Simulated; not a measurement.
Start from a 14-atom supercell of LaB6 (space group Pm-3m, No. 221) at its relaxed geometry.

```
CELL_PARAMETERS angstrom
      4.15253    -4.15253     0.00000
      0.00000     4.15253    -4.15253
      0.00000     4.15253     4.15253
ATOMIC_POSITIONS crystal
  La 0.00000 0.00000 0.00000
  La 0.00000 0.50000 0.50000
  B  0.20000 0.10000 0.60000
  B  0.20000 0.60000 0.10000
  B  0.80000 0.40000 0.90000
  B  0.80000 0.90000 0.40000
  B  0.50000 0.40000 0.60000
  B  0.50000 0.90000 0.10000
  B  0.50000 0.10000 0.90000
  B  0.50000 0.60000 0.40000
  B  0.50000 0.10000 0.60000
  B  0.50000 0.60000 0.10000
  B  0.50000 0.40000 0.90000
  B  0.50000 0.90000 0.40000
```

The values are results of DFT with r2SCAN, PAW potentials and a 500 eV plane-wave cutoff, no SOC, not measurements.

One neutral defect a cell, atoms relaxed at fixed cell.

One change was made to it. Results:

The pressure goes from zero to 2.9 GPa; the largest displacement of a host atom from its site in the perfect cell is about 0.4 Å.

Q: Which of these changes matches the shifts?
(A) B on a La site (antisite)
(B) Al on a B site, symmetric start
(C) La interstitial (started 2.08 Å from the nearest host atom), symmetric start

A: A, B on a La site (antisite). In the relaxed cell this B atom has moved well off the La site, towards the boron framework. For comparison, the pressure in the other runs: Al on a B site, symmetric start gives 19.3 GPa; La interstitial (started 2.08 Å from the nearest host atom), symmetric start gives 47.9 GPa.

In so small a cell the defect repeats every few ångströms: this is an ordered compound, not a dilute defect. Defects with a symmetric start kept the site's symmetry and may sit on a saddle; the others started slightly shaken. All final runs are without spin polarisation. The cell with the La interstitial has an odd electron count, so spin could matter there.
